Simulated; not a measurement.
NbP: x(Y) = 0.75, 8 atoms, C2

Base system: NbP (space group I4_1md, No. 109; a = 3.3471 Å, c = 11.4268 Å).

The other end (x = 1) is YP (space group I4_1md, No. 109; a hypothetical phase, not in the database extracts checked): 23.30 Å³/atom, gap zero; this end may not be an ambient phase.

Now apply this change: a fraction x = 0.75 of the Nb sites is given to Y, ordered in a cell of 8 atoms (starting symmetry C2) and fully relaxed.

Method: Kohn–Sham DFT with the PBE functional, run with PAW and 420 eV plane waves, no SOC. Settings: 10×10×9 k-points, 0.05 eV Fermi–Dirac smearing, for the changed cell.

The shortest interatomic distance rises by 0.017 Å, from 2.542 Å to 2.559 Å and the band gap is still zero. The mixing energy comes out as +0.17 eV/atom (to 0.01 eV only: unlike meshes or grids) (against an end that may be hypothetical) and the deviation of the volume from the linear (Vegard-type) interpolation is -1.8 %.

Cost of the whole job for the changed cell (relaxation, final SCF and bands): around 16 core-minutes (rough).

Each cell is one ordered arrangement of few atoms, which overstates ordering effects compared with a random alloy. No phonon test of stability was made. All final runs are without spin polarisation. Y3NbP4 has a high density of states at the Fermi level and may be magnetic at this level. A zero or small gap of NbP and YP can be the functional's error rather than a property of the material.
